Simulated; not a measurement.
Strongest site found for several adsorbates on TiAl (001) (Ti on top).

Computed with PBE (plane waves to 420 eV, PAW).

Counted are starts at which the adsorbate stayed whole and on top. At 8 Å² the cell has a single surface Ti, so "Ti" there stands for that atom and its periodic images, not for an on-top site (Cl sits in a hollow between 4 Ti). Thin slabs; no dispersion, zero-point or thermal terms; negative values mean binding.

```csv
"adsorbate, area an adsorbate",reference,bonded to,E_ads (eV),shortest bond to the host (Å)
"F, 32 Å²",½ F2(g),2 Ti,?,2.01
"N, 32 Å²",½ N2(g),Al + 4 Ti,-3.38,2.02
"Cl, 8 Å²",½ Cl2(g),Ti,?,2.53
"H, 32 Å²",½ H2(g),4 Ti,-1.06,2.17
"H, 8 Å²",½ H2(g),Ti,-1.01,2.13
"Cl, 32 Å²",½ Cl2(g),4 Ti,?,2.62
"O, 8 Å²",½ O2(g),Ti,?,2.09
"F, 8 Å²",½ F2(g),Ti,-5.02,1.99
"Cu, 32 Å²",an atom of fcc Cu,4 Ti,-0.32,2.64
```

**Question.** Complete the blanks.

**Answer.** 
- F, 32 Å², E_ads (eV): -5.01
- Cl, 8 Å², E_ads (eV): -2.67
- Cl, 32 Å², E_ads (eV): -3.70
- O, 8 Å², E_ads (eV): -5.37
